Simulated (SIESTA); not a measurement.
Worked example: self-consistent single point of GaFe₃ (Pm-3m, 4 atoms in the cell) in SIESTA

Level of theory: SIESTA with LDA PW92, numerical atomic orbitals DZP, PseudoDojo LDA standard norm-conserving potentials (rewritten from UPF to PSML).

This input was run:

```
# files in the folder: Ga.psml Fe.psml (PseudoDojo LDA standard)
SystemName  GaFe3
SystemLabel GaFe3

NumberOfAtoms                4
NumberOfSpecies              2
%block ChemicalSpeciesLabel
  1 31 Ga
  2 26 Fe
%endblock ChemicalSpeciesLabel
LatticeConstant              1.0 Bohr
%block LatticeVectors
     6.874880333    0.000000000    0.000000000
     0.000000000    6.874880333    0.000000000
     0.000000000    0.000000000    6.874880333
%endblock LatticeVectors
AtomicCoordinatesFormat      Ang
%block AtomicCoordinatesAndAtomicSpecies
     0.000000000    0.000000000    0.000000000  1
     0.000000000    1.819015000    1.819015000  2
     1.819015000    0.000000000    1.819015000  2
     1.819015000    1.819015000    0.000000000  2
%endblock AtomicCoordinatesAndAtomicSpecies

XC.functional                LDA
XC.authors                   PW92
PAO.BasisSize                DZP
PAO.EnergyShift              0.01 Ry
MeshCutoff                   350 Ry
%block kgrid.MonkhorstPack
    6   0   0  0.0
    0   6   0  0.0
    0   0   6  0.0
%endblock kgrid.MonkhorstPack
OccupationFunction           MP
OccupationMPOrder            0
ElectronicTemperature        272.0 meV
Spin                         polarized
%block DM.InitSpin
  1 +0.00
  2 +4.00
  3 +4.00
  4 +4.00
%endblock DM.InitSpin

MaxSCFIterations             150
SCF.Mixer.Method             Pulay
SCF.Mixer.Weight             0.1
SCF.Mixer.History            8
SCF.DM.Tolerance             1.0E-04
Diag.ParallelOverK           true
WriteForces                  true
Charge.Mulliken              end
```

The program printed (abridged):

```
reinit: Reading from file input.fdf

reinit: System Name: GaFe3
reinit: System Label: GaFe3

NOTE on units for spin output:
{S} is the spin magnetic moment, in units of the Bohr magneton,
assuming a g-factor for the electron spin of exactly 2.
The spin magnetic moment is then numerically equal to the charge inbalance,
in units of electrons, between the spin-up and -down channels.

coor:   Atomic-coordinates input format  =     Cartesian coordinates
coor:                                          (in Angstroms)

siesta: Atomic coordinates (Bohr) and species
siesta:      0.00000   0.00000   0.00000  1        1
siesta:      0.00000   3.43744   3.43744  2        2
siesta:      3.43744   0.00000   3.43744  2        3
siesta:      3.43744   3.43744   0.00000  2        4

siesta: System type = bulk

initatomlists: Number of atoms, orbitals, and projectors:      4    75    72

siesta: ******************** Simulation parameters ****************************
redata: Spin configuration                          = collinear
redata: Time-Reversal Symmetry                      = T
redata: Number of Atomic Species                    =        2
redata: Mesh Cutoff                                 =   350.0000 Ry
redata: Net charge of the system                    =     0.0000 |e|
redata: Min. number of SCF Iter                     =        0
redata: Max. number of SCF Iter                     =      150
redata: SCF convergence failure will abort job
redata: SCF mix quantity                            = Hamiltonian
redata: Mix DM or H after convergence               =   F
redata: Recompute H after scf cycle                 =   F
redata: Mix DM in first SCF step                    =   T
redata: No kicks to SCF
redata: DM Mixing Weight for Kicks                  =     0.5000
redata: Require Harris convergence for SCF          =   F
redata: Harris energy tolerance for SCF             =     0.000100 eV
   [... lines left out ...]
diag: Used triangular part                          = Lower
diag: Absolute tolerance                            =  0.100E-15
diag: Orthogonalization factor                      =  0.100E-05
diag: Memory factor                                 =  1.0000

superc: Internal auxiliary supercell:     5 x     5 x     5  =     125
superc: Number of atoms, orbitals, and projectors:    500   9375   9000

                        Single-point calculation

superc: Internal auxiliary supercell:     5 x     5 x     5  =     125
superc: Number of atoms, orbitals, and projectors:    500   9375   9000

outcell: Unit cell vectors (Ang):
        3.638030    0.000000    0.000000
        0.000000    3.638030    0.000000
        0.000000    0.000000    3.638030

outcell: Cell vector modules (Ang)   :    3.638030    3.638030    3.638030
outcell: Cell angles (23,13,12) (deg):     90.0000     90.0000     90.0000
outcell: Cell volume (Ang**3)        :     48.1503
new_DM -- step:     1
Initializing Density Matrix...

Attempting to read DM from file... Failed...
DM filled with atomic data (user-defined):

InitMesh: MESH = 48 x 48 x 48 = 110592
InitMesh: Mesh cutoff (required, used) =   350.000   481.118 Ry

stepf: Methfessel-Paxton step function
       Using Hermite-Gauss polynomials of order  0
        iscf     Eharris(eV)        E_KS(eV)     FreeEng(eV)     dDmax    Ef(eV) dHmax(eV)
   scf:    1   -12244.879698   -12286.659730   -12286.762622  0.869575 -2.456173 13.661357
     spin moment: {S} , |S| = {        0.0        0.0    7.80598 }     7.80598
   scf:    2   -12299.155260   -12293.468549   -12293.571004  0.151075 -3.187268  8.922915
     spin moment: {S} , |S| = {        0.0        0.0    7.79129 }     7.79129
   scf:    3   -12299.387588   -12298.234049   -12298.333623  0.203315 -4.414319  3.524591
     spin moment: {S} , |S| = {        0.0        0.0    7.54671 }     7.54671
   scf:    4   -12297.932733   -12298.273788   -12298.347482  0.078602 -4.277365  2.255942
     spin moment: {S} , |S| = {        0.0        0.0    7.25141 }     7.25141
   scf:    5   -12297.653370   -12298.358327   -12298.433606  0.058360 -4.800832  1.910087
     spin moment: {S} , |S| = {        0.0        0.0    7.10313 }     7.10313
   scf:    6   -12298.644058   -12298.612201   -12298.684564  0.032941 -4.633584  0.280119
   [... lines left out ...]
   scf:   10   -12298.612916   -12298.613605   -12298.691126  0.001085 -4.668899  0.122826
     spin moment: {S} , |S| = {        0.0        0.0    6.88695 }     6.88695
   scf:   11   -12298.608569   -12298.611347   -12298.692242  0.003604 -4.695587  0.026708
     spin moment: {S} , |S| = {        0.0        0.0    6.85059 }     6.85059
   scf:   12   -12298.612456   -12298.611910   -12298.692290  0.000453 -4.691385  0.002791
     spin moment: {S} , |S| = {        0.0        0.0    6.85626 }     6.85626
   scf:   13   -12298.612216   -12298.612064   -12298.692286  0.000149 -4.689886  0.007894
     spin moment: {S} , |S| = {        0.0        0.0    6.85846 }     6.85846
   scf:   14   -12298.611616   -12298.611841   -12298.692291  0.000146 -4.691310  0.000243
     spin moment: {S} , |S| = {        0.0        0.0    6.85588 }     6.85588
   scf:   15   -12298.611832   -12298.611836   -12298.692291  0.000004 -4.691332  0.000159
     spin moment: {S} , |S| = {        0.0        0.0    6.85583 }     6.85583
SCF Convergence by DM+H criterion
max |DM_out - DM_in|         :     0.0000039213
max |H_out - H_in|      (eV) :     0.0001586310
SCF cycle converged after 15 iterations

Using DM_out to compute the final energy and forces

siesta: E_KS(eV) =           -12298.6118

siesta: E_KS - E_eggbox =    -12298.6118

siesta: Atomic forces (eV/Ang):
     1    0.000000    0.000000    0.000000
     2    0.000000    0.000000    0.000000
     3    0.000000    0.000000    0.000000
     4    0.000000    0.000000    0.000000
   Tot    0.000000    0.000000    0.000000
   Max    0.000000
   Res    0.000000    sqrt( Sum f_i^2 / 3N )
   Max    0.000000    constrained

Stress tensor Voigt[x,y,z,yz,xz,xy] (kbar):      144.96      144.96      144.96       -0.00       -0.00       -0.00
(Free)E + p*V (eV/cell)   -12303.0488
Target enthalpy (eV/cell)   -12298.6923

siesta: Program's energy decomposition (eV):
siesta: Ebs     =     -1970.382881
siesta: Eions   =     16968.080100
siesta: Ena     =      1788.522541
siesta: Ekin    =      6401.767641
siesta: Enl     =     -1632.237935
siesta: Eso     =         0.000000
siesta: Edftu   =         0.000000
siesta: DEna    =       106.208514
siesta: DUscf   =         2.216268
siesta: DUext   =         0.000000
siesta: Ex      =     -1844.414758
siesta: Ec      =      -152.594007
siesta: Exc     =     -1997.008766
siesta: Eharris =    -12298.611832
siesta: Etot    =    -12298.611836
siesta: FreeEng =    -12298.692291

siesta: Stress tensor (static) (eV/Ang**3):
siesta:     0.090478   -0.000000   -0.000000
siesta:    -0.000000    0.090478   -0.000000
siesta:    -0.000000   -0.000000    0.090478

siesta: Cell volume =         48.150281 Ang**3

siesta: Pressure (static):
siesta:                Solid            Molecule  Units
siesta:          -0.00098543         -0.00098543  Ry/Bohr**3
siesta:          -0.09047794         -0.09047794  eV/Ang**3
siesta:        -144.96163725       -144.96164178  kBar

mulliken: Atomic and Orbital Populations:

mulliken: Spin UP

Species: Ga
Atom  Qatom  Qorb
               4s      4s      4py     4pz     4px     4py     4pz     4px
   [... lines left out ...]
mulliken: Spin DOWN

Species: Ga
Atom  Qatom  Qorb
               4s      4s      4py     4pz     4px     4py     4pz     4px
               3dxy    3dyz    3dz2    3dxz    3dx2-y2 4dxy    4dyz    4dz2
               4dxz    4dx2-y2
   1  7.396   0.201   0.225   0.337   0.337   0.337   0.143   0.143   0.143
              0.998   0.998   1.006   0.998   1.006   0.119   0.119   0.084

              0.119   0.084

Species: Fe
Atom  Qatom  Qorb
               3s      4s      4s      3py     3pz     3px     4py     4pz
               4px     3dxy    3dyz    3dz2    3dxz    3dx2-y2 3dxy    3dyz
               3dz2    3dxz    3dx2-y2
   2  6.559   0.915   0.169  -0.042   1.003   1.003   1.003   0.156   0.156
              0.168   0.615   0.320   0.459   0.615   0.324  -0.083  -0.032

             -0.063  -0.083  -0.044
   3  6.559   0.915   0.169  -0.042   1.003   1.003   1.003   0.168   0.156
              0.156   0.615   0.615   0.459   0.320   0.324  -0.083  -0.083

             -0.063  -0.032  -0.044
   4  6.559   0.915   0.169  -0.042   1.003   1.003   1.003   0.156   0.168
              0.156   0.320   0.615   0.256   0.615   0.526  -0.032  -0.083

             -0.034  -0.083  -0.072

mulliken: Qtot =       27.072

Mulliken Atomic Populations:
Atom #   charge [q] valence [e]      Sz [e]  Species
     1    -1.394880   14.394880   -0.397276  Ga
     2     0.464960   15.535040    2.417702  Fe
     3     0.464960   15.535040    2.417702  Fe
     4     0.464959   15.535041    2.417701  Fe
 Total    -0.000000                6.855828
```

The run converged in 15 iterations.

The starting cell comes from a database of computed structures (which also holds hypothetical and non-ambient phases and stackings), without a prior relaxation at this level. The magnetic order is the one reached from the typed start; others were not searched systematically. Values carry the incompleteness of an atom-centred basis. With a pressure of about -14 GPa the cell is away from its equilibrium volume at this level.

Cost on one core of a shared machine: roughly 60 s.
